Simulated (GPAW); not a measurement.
GPAW 25.7.0, DFT, PBE, plane waves, PAW datasets of gpaw-data 1.0.1: diamond, atoms displaced, 2 atoms. Basis and mesh were picked for this test and aren't claimed converged.

```json
{
  "cell": "2.52, 2.52, 2.52 Å; 60, 60, 60°",
  "distance_to_the_nearest_atom": "1.48 to 1.48 Å",
  "task": "scf",
  "mode.name": "pw",
  "mode.ecut": "500 eV",
  "xc": "PBE",
  "k mesh": "10×10×10",
  "kpts.gamma": "true",
  "occupations.name": "fermi-dirac",
  "occupations.width": "0.001 eV",
  "convergence.density (electrons an electron)": "1e-05",
  "maxiter": "150",
  "parallel.kpt": "4",
  "parallel.band": "1",
  "parallel.domain": "1",
  "parallel.sl_auto": "false",
  "parallel.augment_grids": "true",
  "eigensolver.name": "dav (default)",
  "eigensolver.niter": "2 (default)",
  "mixer.backend": "pulay (default)",
  "mixer.method": "separate (default)",
  "mixer.beta": "0.05 (default)",
  "mixer.nmaxold": "5 (default)",
  "mixer.weight": "50 (default)",
  "convergence.eigenstates (eV² an electron)": "4e-08 (default)",
  "convergence.energy (eV an electron)": "0.0005 (default)",
  "k-points after symmetry": "504",
  "bands": "8",
  "electrons": "8",
  "plane_waves": "302",
  "coarse_grid": "14*14*14",
  "symmetry_operations": "1"
}
```

It runs on a single node (AMD EPYC (Zen 5), 96 cores on 1 socket, no SMT, 12 L3 cache groups; 94 cores' worth of CPU time may be used).

Run on 4 ranks, it takes 6.1 s from launch to exit:

```bash
OMP_NUM_THREADS=1 mpirun -np 4 gpaw python run.py
```

From its output:

```
cores: 4
OMP_NUM_THREADS: 1
Symmetries present (total): 1
504 k-points in the irreducible part of the Brillouin zone
Wave functions: Plane wave expansion
  Cutoff energy: 500.000 eV
  Number of coefficients (min, max): 272, 302
  ScaLapack parameters: grid=1x1, blocksize=None
   Davidson(niter=2)
  Coarse grid: 14*14*14 grid
  Fine grid: 28*28*28 grid
  Method: separate
  Backend: pulay
  Linear mixing parameter: 0.05
  old densities: 5
  Damping of long wavelength oscillations: 50
  Calculator: 11.11 MiB
Total number of cores used: 4
Parallelization over k-points: 4
Domain decomposition: 1 x 1 x 1
                      2 x 2 x 1 (xc only)
Number of atoms: 2
Number of atomic orbitals: 8
Number of bands in calculation: 8
Number of valence electrons: 8
...
Timing:                              incl.     excl.
-----------------------------------------------------------
Forces:                              0.020     0.020   0.4%
Hamiltonian:                         0.008     0.000   0.0%
 Atomic:                             0.007     0.007   0.1%
  XC Correction:                     0.000     0.000   0.0%
 Calculate atomic Hamiltonians:      0.000     0.000   0.0%
 Communicate:                        0.000     0.000   0.0%
 Initialize Hamiltonian:             0.000     0.000   0.0%
 Poisson:                            0.000     0.000   0.0%
 XC 3D grid:                         0.001     0.001   0.0%
LCAO initialization:                 0.778     0.003   0.1%
 LCAO eigensolver:                   0.136     0.001   0.0%
  Calculate projections:             0.001     0.001   0.0%
  DenseAtomicCorrection:             0.002     0.002   0.0%
  Distribute overlap matrix:         0.000     0.000   0.0%
  Orbital Layouts:                   0.004     0.004   0.1%
  Potential matrix:                  0.121     0.121   2.4%
  Sum over cells:                    0.007     0.007   0.1%
 LCAO to grid:                       0.254     0.254   5.0%
 Set positions (LCAO WFS):           0.385     0.052   1.0%
  Basic WFS set positions:           0.000     0.000   0.0%
  Basis functions set positions:     0.000     0.000   0.0%
  P tci:                             0.068     0.068   1.3%
  ST tci:                            0.258     0.258   5.1%
  mktci:                             0.007     0.007   0.1%
PWDescriptor:                        0.022     0.022   0.4%
SCF-cycle:                           3.903     0.091   1.8%
 Davidson:                           3.426     0.961  19.0%
  Apply H:                           0.343     0.307   6.1%
   HMM T:                            0.036     0.036   0.7%
  Subspace diag:                     0.619     0.039   0.8%
   calc_h_matrix:                    0.440     0.087   1.7%
    Apply H:                         0.353     0.311   6.1%
     HMM T:                          0.042     0.042   0.8%
   diagonalize:                      0.095     0.095   1.9%
   rotate_psi:                       0.046     0.046   0.9%
  calc. matrices:                    1.166     0.481   9.5%
   Apply H:                          0.685     0.613  12.1%
    HMM T:                           0.072     0.072   1.4%
  diagonalize:                       0.272     0.272   5.4%
  rotate_psi:                        0.065     0.065   1.3%
 Density:                            0.202     0.000   0.0%
  Atomic density matrices:           0.028     0.028   0.5%
  Mix:                               0.012     0.012   0.2%
  Multipole moments:                 0.001     0.001   0.0%
  Pseudo density:                    0.161     0.161   3.2%
   Symmetrize density:               0.000     0.000   0.0%
 Hamiltonian:                        0.171     0.002   0.0%
  Atomic:                            0.137     0.137   2.7%
   XC Correction:                    0.000     0.000   0.0%
  Calculate atomic Hamiltonians:     0.004     0.004   0.1%
  Communicate:                       0.000     0.000   0.0%
  Poisson:                           0.001     0.001   0.0%
  XC 3D grid:                        0.028     0.028   0.6%
 Orthonormalize:                     0.012     0.002   0.0%
  calc_s_matrix:                     0.003     0.003   0.1%
  inverse-cholesky:                  0.002     0.002   0.0%
  projections:                       0.005     0.005   0.1%
  rotate_psi_s:                      0.001     0.001   0.0%
Set symmetry:                        0.006     0.006   0.1%
Other:                               0.322     0.322   6.4%
-----------------------------------------------------------
Total:                                         5.060 100.0%
```

Times are wall-clock medians of two to five runs, from launch to exit, with nothing else on the machine. Processes are pinned to neighbouring cores unless said otherwise. Build: conda-forge: Open MPI, OpenMP, OpenBLAS, FFTW, ScaLAPACK, ELPA. Other compilers and libraries give other times. Scratch files lie in a memory file system.

**Question.** What holds this run back, and which change relieves it on the same cores with the result kept within 1.0 meV/atom in energy, 10 meV/Å in forces (largest component)?

**Answer.** The largest part is the band solver (Davidson, Orthonormalize), 56 % of the time from launch to exit. Inside it, applying H to the orbitals takes 1.4 s of 3.4 s. One change that relieves it (others may too): going from eigensolver.niter = 2 (default) to eigensolver.niter = 1, the fastest of the measured ones that keep the result: 6.1 s to 3.9 s (1.5× as fast). The largest move is in the band solver (Davidson, Orthonormalize): 3.4 s to 1.4 s. Two things add up: each SCF iteration does one Davidson step in place of two, and fewer iterations are needed, 16 against 22. These two results differ by: energy under 0.001 meV/atom, forces (largest component) 0.16 meV/Å. Others tried: eigensolver.name = rmm-diis, eigensolver.niter = 3 (default), eigensolver.blocksize = 32 (4.3 s); eigensolver.name = rmm-diis, eigensolver.niter = 3 (default) (4.3 s); eigensolver.niter = 3 (4.7 s); eigensolver.niter = 4 (5.7 s); eigensolver.name = rmm-diis, eigensolver.niter = 1 (6.0 s); eigensolver.name = rmm-diis, eigensolver.niter = 3 (default), eigensolver.blocksize = 1 (6.1 s). Launch, exit and the like take 1.0 s of the 3.9 s.
